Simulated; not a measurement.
# Worked example: self-consistent single point of Au3S (P6_3/mmc, 8 atoms in the cell) in the unnamed code

Level of theory: LDA (PW92), PAW files made with PBE (plane waves; the unnamed code).

Input as run:

Unnamed-code input:
```yaml
crystal:
  lattice:
    - [5.75783600, 0.00000000, 0.00000000]
    - [-2.87891800, 4.98643200, 0.00000000]
    - [0.00000000, 0.00000000, 4.71796700]
  atoms:
    - { symbol: S, position_ang: [2.87892088, 1.66214234, 1.17949175] }
    - { symbol: S, position_ang: [-0.00000288, 3.32428966, 3.53847525] }
    - { symbol: Au, position_ang: [1.43598990, 0.82906912, 3.53847525] }
    - { symbol: Au, position_ang: [1.44292810, 4.15736288, 1.17949175] }
    - { symbol: Au, position_ang: [0.00000000, 1.65813823, 1.17949175] }
    - { symbol: Au, position_ang: [2.87891800, 3.32829377, 3.53847525] }
    - { symbol: Au, position_ang: [4.32184610, 0.82906912, 3.53847525] }
    - { symbol: Au, position_ang: [-1.44292810, 4.15736288, 1.17949175] }
basis:
  ecutwfc: 30.9 Ry
kpoints:
  mp_grid: { grid: [5, 5, 5] }
hamiltonian:
  xc: lda
  pseudopotentials: { paw: { folder: ./paw }, kind: paw }
scf:
  occupations: { method: gaussian, width: 0.01 Ry }
output:
  forces: true
  eigenvalues: true
  stress: true
```

Output (repeated stretches shortened):

```
WARN the atoms were moved onto the symmetric positions of the space group found under crystal.symmetry.tolerance 1.0e-5 (fractional …
WARN dft: RAYON_NUM_THREADS=1 ignored (pool sized by the plan → 1); use --threads N
Pseudopotentials: kind: paw
Pseudopotential: S, paw, valence charge 6
Pseudopotential: Au, paw, valence charge 19
Crystal: 8 atoms, lattice volume = 135.458 Å³
Basis set: ecut = 420.4159175005146 eV, 2667 PW (Γ)
Bands: 76, of which v1, the nominal top of the filled ones, is band 63 counted from 1 (62 counted from 0)
Symmetry: 24 space group operations
Space group: P63/mmc (ITA 194), of the structure as read, at distance tolerance 5.1e-5 Å
k-points: 15 of 125
PAW frozen core: S, regenerated for the run's functional, and the local potential with it
PAW frozen core: Au, regenerated for the run's functional, and the local potential with it
Initial density: superposition of atomic densities (chi_scale 0.1, normalization cell, long waves kept (reshape's long-wave potential 0.00 eV rms))
Initial wavefunctions: pseudopotential atomic-orbital guess
Eigensolver: davidson
Functional: x = slater, c = lda
SCF iter   1: F=—  HF=-78936.924632 eV  |F-HF|=—  |Δ(HF+E_count)|=         —  Δρ=6.52e-2  dr2=7.87e0  ethr=3.10e-3  ⟨swp⟩=6.4  Hψ=4332  notcnv=0  defer=6
all-band conjugate gradients solve this SCF's bands
preconditioner: auto → Kerker (q_TF=auto, 2.696 Å⁻¹)
SCF iter   2: F=—  HF=-78935.079806 eV  |F-HF|=—  |Δ(HF+E_count)|=    1.84e0  Δρ=2.47e-2  dr2=9.94e-1  ethr=3.10e-3  ⟨swp⟩=2.1  Hψ=1865  notcnv=0  defer=86
preconditioner: auto → Resta (q_TF=auto, 2.696 Å⁻¹)
SCF iter   3: F=—  HF=-78934.775902 eV  |F-HF|=—  |Δ(HF+E_count)|=   3.04e-1  Δρ=7.68e-3  dr2=5.36e-2  ethr=7.89e-4  ⟨swp⟩=2.1  Hψ=1689  notcnv=0  defer=86
SCF iter   4: F=—  HF=-78934.765982 eV  |F-HF|=—  |Δ(HF+E_count)|=   9.92e-3  Δρ=1.07e-3  dr2=9.42e-4  ethr=4.25e-5  ⟨swp⟩=2.9  Hψ=2570  notcnv=0  defer=85
SCF iter   5: F=—  HF=-78934.765934 eV  |F-HF|=—  |Δ(HF+E_count)|=   4.77e-5  Δρ=1.83e-4  dr2=5.93e-5  ethr=7.48e-7  ⟨swp⟩=2.0  Hψ=1689  notcnv=0  defer=85
SCF iter   6: F=—  HF=-78934.765914 eV  |F-HF|=—  |Δ(HF+E_count)|=   2.06e-5  Δρ=5.20e-5  dr2=3.16e-6  ethr=4.71e-8  ⟨swp⟩=2.0  Hψ=1353  notcnv=0  defer=85
SCF iter   7: F=—  HF=-78934.765913 eV  |F-HF|=—  |Δ(HF+E_count)|=   3.49e-7  Δρ=9.44e-6  dr2=1.07e-7  ethr=2.51e-9  ⟨swp⟩=2.0  Hψ=1613  notcnv=0  defer=85
SCF iter   8: F=-78934.765913 eV  HF=-78934.765913 eV  |F-HF|=2.90e-9  |Δ(HF+E_count)|=   1.03e-8  Δρ=1.66e-6  dr2=5.05e-9  ethr=7.94e-11  ⟨swp⟩=10.4  Hψ=5065  notcnv=0
SCF 1 converged in 8 iterations: F = -78934.765913 eV  dr2 = 5.05e-9
SCF converged after 8 iterations
Free energy (F): -78934.765913 eV
Harris-Foulkes:  -78934.765913 eV  (|F-HF|=2.90e-9)
Internal energy: -78934.735579 eV  (E = F + TS)
E sigma→0 (E₀):  -78934.750746 eV
Entropy (-TS):   -0.030334 eV (-3.792 meV/atom)
Fermi energy:    17.134580 eV
--- Per-component energies (eV) ---
  E_band       = -1479.637939
  E_kinetic    = 3678.150520
  E_local      = -12237.866127  (includes V_loc(G=0)·N_el)
  E_nonlocal   = 708.730492
  E_hartree    = 5268.346952
  E_xc         = -1457.806520
  E_vxc        = -1729.200011  (∫ρ·V_xc dr)
  E_paw        = -57843.546797  (= ΣΔE_a)
  E_vpaw       = -2436.151462  (= ΣTr[D̂ρ^β])
  E_aug_tail   = 0.009234  (compensation charges beyond the density's cutoff)
  E_ewald      = -17054.196203
  E_core_change = 3.442871  (= ΣΔE_core)
  E_smearing   = -0.030334  (= −TS)
  E_closure    = 0.000000  (closes the sum)
  Σ components = -78934.765913   (vs F -78934.765913, Δ=0.00e0)
--- Forces (eV/Å), atoms counted from 1 ---
  atom   1  S     -0.00000000     0.00000000     0.00000000
  atom   2  S      0.00000000    -0.00000000     0.00000000
  atom   3  Au     0.01320178     0.00762205     0.00000000
  atom   4  Au    -0.01320178    -0.00762205     0.00000000
  atom   5  Au    -0.00000000     0.01524410     0.00000000
  atom   6  Au     0.00000000    -0.01524410     0.00000000
  atom   7  Au    -0.01320178     0.00762205     0.00000000
  atom   8  Au     0.01320178    -0.00762205     0.00000000
  max |Σ_I F_I| component: 3.47e-18 eV/Å
--- Stress (GPa, compression-positive) ---
       -3.821881       0.000000       0.000000
        0.000000      -3.821881       0.000000
        0.000000       0.000000      -3.303564
  P = ⅓ Tr σ = -3.6491 GPa (-36.491 kbar)
  The stress holds the Pulay correction. Without it, at fixed plane waves, as pw.x and ABINIT print it: P = -3.6992 GPa
--- Band table (eV; the first three rows and the last of 15) ---
  k-point 0: bands = ["-88.2045", "-88.1965", "-88.1963", "-88.1963", "-88.1923", "-88.1923", "-39.5642", "-39.5325", "-39.5209", "-39.4784", "-39.4784", "-39.4774", "-39.4774", "-39.4673", "-39.4673", "-39.4201", "-39.3933", "-39.3933", "-39.3889", [...]
  k-point 1: bands = ["-88.2038", "-88.1973", "-88.1959", "-88.1959", "-88.1927", "-88.1927", "-39.5629", "-39.5438", "-39.4984", "-39.4978", "-39.4978", "-39.4850", "-39.4850", "-39.4402", "-39.4402", "-39.4152", "-39.3968", "-39.3968", "-39.3883", [...]
  k-point 2: bands = ["-88.2018", "-88.1993", "-88.1949", "-88.1949", "-88.1937", "-88.1937", "-39.5592", "-39.5530", "-39.5065", "-39.5065", "-39.4996", "-39.4996", "-39.4596", "-39.4167", "-39.4135", "-39.4135", "-39.4022", "-39.4018", "-39.4018", [...]
  k-point 14: bands = ["-88.1991", "-88.1978", "-88.1968", "-88.1962", "-88.1945", "-88.1939", "-39.5156", "-39.5132", "-39.4913", "-39.4905", "-39.4882", "-39.4821", "-39.4509", "-39.4503", "-39.4423", "-39.4314", "-39.4197", "-39.4136", [...]
```

The run converged in 8 iterations.

The starting cell comes from a database of computed structures (which also holds hypothetical and non-ambient phases and stackings), without a prior relaxation at this level. Its lattice was rescaled by a random factor within 2.5 % of one. Spin-orbit coupling is off. With a pressure of about -4 GPa the cell is away from its equilibrium volume at this level. The unnamed code's pressure includes its estimate of the finite-basis (Pulay) stress. The run gives no clean gap (levels at the Fermi energy touch, overlap or are partly filled at this smearing), which alone does not show that the compound is a metal.
